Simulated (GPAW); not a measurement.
A user runs GPAW on Br (Cmce, 4 atoms in the cell) and asks whether the run is sound. The aim is a self-consistent single point with DFT PBE, plane waves, GPAW PAW datasets PBE (gpaw-data 1.0.1).

Input:

```python
from ase import Atoms
from ase.dft.kpoints import monkhorst_pack
from ase.units import GPa
from gpaw import GPAW

atoms = Atoms(['Br', 'Br', 'Br', 'Br'],
              cell=[[2.197216, -3.271302, 0.000000],
                    [2.197216, 3.271302, 0.000000],
                    [0.000000, 0.000000, 8.553448]],
              scaled_positions=[[0.861000, 0.861000, 0.889000],
                                [0.639000, 0.639000, 0.389000],
                                [0.361000, 0.361000, 0.611000],
                                [0.139000, 0.139000, 0.111000]],
              pbc=True)

calc = GPAW(mode={'name': 'pw', 'ecut': 200},
            xc='PBE',
            kpts=monkhorst_pack((5, 5, 2)) + [0.5 / 5, 0.5 / 5, 0],
            occupations={'name': 'fermi-dirac', 'width': 0.01},
            nbands=-8,
            convergence={'density': 1e-05, 'bands': -6},
            symmetry={'symmorphic': False, 'tolerance': 0.0005},
            maxiter=120)

atoms.calc = calc

energy = atoms.get_potential_energy()
print('Energy (eV):', round(energy, 6))
forces = atoms.get_forces()
print('Forces (eV/Ang):')
print(forces.round(5))
stress = atoms.get_stress()
print('Stress (GPa, Voigt):', (stress / GPa).round(4))
```

Log, with long lists cut:

```
Input parameters:
  convergence: {bands: -6,
                density: 1e-05}
  kpts: [[-0.3  -0.3  -0.25],
         [-0.3  -0.3   0.25],
         [-0.3  -0.1  -0.25],
         ...,
         [ 0.5   0.3   0.25],
         [ 0.5   0.5  -0.25],
         [ 0.5   0.5   0.25]]
  maxiter: 120
   [... lines left out ...]
  XC and Coulomb potentials evaluated on a 28*28*56 grid
  External potential:
    NoExternalPotential

XC parameters: PBE with 2 nearest neighbor stencil

Number of atoms: 4
Number of atomic orbitals: 16
Number of bands in calculation: 22
Number of valence electrons: 28
Bands to converge: 16

Density initialized from atomic densities
  16 bands from LCAO basis set
  6 bands from random numbers

Atomic positions and initial magnetic moments

Positions:
   0 Br     3.783606    0.000000    7.604015    ( 0.0000,  0.0000,  0.0000)
   1 Br     2.808042    0.000000    3.327291    ( 0.0000,  0.0000,  0.0000)
   2 Br     1.586390    0.000000    5.226157    ( 0.0000,  0.0000,  0.0000)
   3 Br     0.610826   -0.000000    0.949433    ( 0.0000,  0.0000,  0.0000)

Unit cell:
           periodic     x           y           z      points  spacing
  1. axis:    yes    2.197216   -3.271302    0.000000    14     0.2606
  2. axis:    yes    2.197216    3.271302    0.000000    14     0.2606
  3. axis:    yes    0.000000    0.000000    8.553448    28     0.3055

  Lengths:   3.940707   3.940707   8.553448
  Angles:   90.000000  90.000000 112.224322

Effective grid spacing dv^(1/3) = 0.2819
     iter     time        total  log10-change:
                         energy   eigst   dens
iter:   1 --:--:--    -6.309779   -0.37
iter:   2 --:--:--    -6.269012   -2.06  -1.08
iter:   3 --:--:--    -5.933560   -2.11  -1.12
iter:   4 --:--:--    -5.934886   -2.99  -1.74
iter:   5 --:--:--    -5.926642c  -3.14  -2.05
iter:   6 --:--:--    -5.929817c  -3.40  -2.27
iter:   7 --:--:--    -5.925008c  -3.98  -2.21
iter:   8 --:--:--    -5.925180c  -4.25  -2.87
iter:   9 --:--:--    -5.924791c  -4.63  -2.77
iter:  10 --:--:--    -5.924748c  -6.05  -3.26
iter:  11 --:--:--    -5.924748c  -7.63c -4.02
iter:  12 --:--:--    -5.924748c  -7.59c -4.04
iter:  13 --:--:--    -5.924748c  -8.17c -4.19
iter:  14 --:--:--    -5.924748c  -8.52c -4.31
iter:  15 --:--:--    -5.924748c  -9.11c -4.44
iter:  16 --:--:--    -5.924748c  -8.46c -4.54
iter:  17 --:--:--    -5.924748c -10.08c -4.92
iter:  18 --:--:--    -5.924748c  -9.92c -4.96
iter:  19 --:--:--    -5.924748c  -9.96c -5.15c
Converged after 19 iterations.

Dipole moment: (-0.000000, 0.000000, 0.000000) |e|*Ang

Energy contributions relative to reference atoms: (reference = -283608.990917)

Kinetic:        +26.563286
Potential:      -24.205185
External:        +0.000000
XC:              -9.544420
Entropy (-ST):   -0.000000
Local:           +1.261570
SIC:             +0.000000
--------------------------
Free energy:     -5.924748
Extrapolated:    -5.924748

Showing only first 2 kpts
 Kpt  Band  Eigenvalues  Occupancy
  0    12      1.24845    2.00000
  0    13      1.34382    2.00000
  0    14      3.40364    0.00000
  0    15      3.97522    0.00000

  1    12      1.19420    2.00000
  1    13      1.30044    2.00000
  1    14      3.50341    0.00000
  1    15      4.06157    0.00000

   [... lines left out ...]
Fermi level: 2.41062
Gap: 1.994 eV
Direct gap: 2.060 eV
   [... lines left out ...]
Energy (eV): -5.924748

Forces in eV/Ang:
  0 Br   -0.81781    0.00000   -1.38815
  1 Br    0.81781    0.00000   -1.38815
  2 Br   -0.81781    0.00000    1.38815
  3 Br    0.81781    0.00000    1.38815

Stress tensor:
    -0.022549     0.000000    -0.000000
     0.000000    -0.012745     0.000000
    -0.000000     0.000000    -0.045833
Stress (GPa, Voigt): [-3.6128 -2.0419 -7.3433  0.     -0.      0.    ]
```

Task: Is this run sound? If not, what is wrong?

Result: The run is not sound. The fault is a plane-wave cutoff (200 eV) too low for a converged total energy. The error shows mainly in the total energy here, while the gap, forces and pressure change little, so an energy from this run must not be compared with one at another cutoff. To fix it, restore the cutoff that the potentials need and check convergence. The run converged in 19 iterations without an error; against the sound input the free energy rises by 37.4 meV/atom, the pressure goes from 4.46 to 4.33 GPa, the largest force goes from 1.598 to 1.611 eV/Å and the gap on the mesh hardly changes (1.992 to 1.994 eV).

The sound input it was made from differs as follows (other fixes are possible):
```diff
-calc = GPAW(mode={'name': 'pw', 'ecut': 200},
+calc = GPAW(mode={'name': 'pw', 'ecut': 550},
```

With that input, the run converged in 17 iterations: free energy E − TS (from the program's reference atoms) -6.0742 eV; top of the valence band (on the code's own zero) 1.34 eV; gap on the k-point mesh 1.99 eV; pressure 4.46 GPa; largest force (vector length) 1.598 eV/Å (DFT PBE, plane waves, GPAW PAW datasets PBE (gpaw-data 1.0.1)).

On the sound input: the starting cell has typed, rounded lattice constants, without a prior relaxation at this level. Its lattice was rescaled by a random factor within 2.5 % of one. With a pressure of about 4 GPa the cell is away from its equilibrium volume at this level. Forces in this geometry exceed 1 eV/Å.
